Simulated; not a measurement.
## Cs under a change: biaxial strain −1.25 %, plane normal [111], relaxed out of plane

Take Cs in the bcc (W type) structure (space group Im-3m, No. 229; a = 6.161 Å; relaxed with 0.1 eV smearing) as the base. Axes: x, y, z lie along the cube axes.

Modification: biaxial strain −1.25 %, plane normal [111], relaxed out of plane (Cartesian); in-plane vectors clamped, the third vector and the atoms free.

Method: PBE (PAW, no spin-orbit coupling). k-mesh 15×15×15 (Γ-centred); smearing 0.1 eV (Fermi–Dirac).

```json
[
 {"quantity": "volume per atom", "base": "116.94 Å³", "changed": "114.75 Å³", "shift": "-2.19 Å³"},
 {"quantity": "space group", "base": "Im-3m (No. 229)", "changed": "R-3m (No. 166)", "shift": "–"},
 {"quantity": "energy relative to the base (free energy F)", "base": "0 meV/atom", "changed": "+0.5 meV/atom", "shift": "+0.5 meV/atom"},
 {"quantity": "pressure (mean of the normal stresses, compression positive)", "base": "0.0 GPa", "changed": "0.0 GPa", "shift": "0.0 GPa"},
 {"quantity": "band gap", "base": "zero", "changed": "zero", "shift": "–"},
 {"quantity": "out-of-plane strain", "base": "–", "changed": "+0.62 %", "shift": "–"},
 {"quantity": "ratio −ε⊥/ε∥", "base": "–", "changed": "0.50", "shift": "–"},
 {"quantity": "mean in-plane stress (compression positive)", "base": "–", "changed": "+0.1 GPa", "shift": "–"}
]
```

Final structure (turned so that z lies along the plane normal):

```
Cs
1.0
    8.60438     0.00000     0.00000
    4.30219     7.45161     0.00000
    4.30219    -2.48387     1.78971
Cs
1
Direct
  0.00000   0.00000   0.00000
```

Stability against distortions was not tested. All final runs are without spin polarisation.
